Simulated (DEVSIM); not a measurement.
Model (solved in DEVSIM): 1D drift-diffusion, Boltzmann statistics, complete ionisation; no tunnelling, impact ionisation, image-force lowering or self-heating.

Structure: abrupt In0.49Ga0.51P p-n junction, at 250 K.

```csv
layer (left to right),material,thickness (μm),Nd (cm⁻³),Na (cm⁻³),τn (s),τp (s)
1,In0.49Ga0.51P,0.620,-,9.9e15,6.8e-10,6.8e-10
2,In0.49Ga0.51P,0.660,7.4e15,-,6.8e-10,6.8e-10
```

Left contact: ohmic. Right contact: ohmic. Voltage is applied to the left contact. Recombination: SRH at mid-gap, Auger. Mobility is μmin + (μ − μmin)/(1 + (N/Nref)^α).

This is a model device: material constants are rounded textbook-type values typed into the input, and sizes, dopings and lifetimes were drawn at random. Values at 300 K; Nc and Nv go as T^1.5, mobilities as T to minus their exponent, the gap by Varshni's rule with the affinity fixed.

```
parameter         In0.49Ga0.51P
----------------  -------------
gap (eV)                   1.89
affinity (eV)                 4
permittivity               11.8
Nc (cm⁻³)                  9e17
Nv (cm⁻³)                1.3e19
μn (cm²/Vs)                1500
μp (cm²/Vs)                  80
μn,min                      400
μp,min                       15
Nref,n                     2e16
Nref,p                   1.5e17
αn                          0.7
αp                          0.8
T exponent of μn           1.66
T exponent of μp              2
Cn (cm⁶/s)                3e-30
Cp (cm⁶/s)                3e-30
Varshni α (eV/K)         0.0005
Varshni β (K)               250
```

One input was changed, with this effect: dark forward voltage at 1 A/cm² 1.513 → 1.528 V; potential step across the device at zero bias little changed (1.663 V); largest field in the device at zero bias little changed (46000 V/cm); dark forward voltage at 100 A/cm² 1.630 → 1.715 V.

Question: Which change was it?
A) constant mobility in place of the doping-dependent one
B) minority lifetime in layer 1 6.8e-10 → 2e-09 s
C) doping Nd of layer 2 7.4e+15 → 7.4e+14 cm^-3
D) thickness of layer 1 0.62 → 3.1 μm
E) Auger recombination switched off
F) doping Na of layer 1 9.9e+15 → 3e+15 cm^-3

Answer: D, thickness of layer 1 0.62 → 3.1 μm
